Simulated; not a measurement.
Results of r²SCAN-D4 (plane waves, PAW) for Al₄C₃ (R-3m, No. 166).

Numerical settings: plane-wave cutoff 560 eV, 12×12×12 k mesh, Fermi–Dirac smearing 0.01 eV, scalar-relativistic PAW data made under PBE.

Cell (relaxed at this level):

```cif
data_C3Al4
_chemical_formula_sum 'Al4 C3'
_space_group_name_H-M_alt 'P 1'
_space_group_IT_number 1
_cell_length_a 8.51328
_cell_length_b 8.51328
_cell_length_c 8.51328
_cell_angle_alpha 22.547
_cell_angle_beta 22.547
_cell_angle_gamma 22.547
loop_
_space_group_symop_operation_xyz
  'x, y, z'
loop_
_atom_site_label
_atom_site_type_symbol
_atom_site_fract_x
_atom_site_fract_y
_atom_site_fract_z
_atom_site_occupancy
Al1 Al 0.13011 0.13011 0.13011 1
Al2 Al 0.86989 0.86989 0.86989 1
Al3 Al 0.29350 0.29350 0.29350 1
Al4 Al 0.70650 0.70650 0.70650 1
C1 C 0.21675 0.21675 0.21675 1
C2 C 0.78325 0.78325 0.78325 1
C3 C 0.00000 0.00000 0.00000 1
```

Problem. What does this level give for the direct gap at Γ, pressure derivative B′ of the bulk modulus, band gap and smallest direct gap on the k points sampled?

Solution. 
direct gap at Γ: 3.57 eV
pressure derivative B′ of the bulk modulus: 3.8
band gap: 1.70 eV (indirect)
smallest direct gap on the k points sampled: 2.40 eV

Note: the bulk modulus comes from volumes at which shape and atoms were relaxed.

Computed values are for the static lattice.

The program is a code for electronic structure.
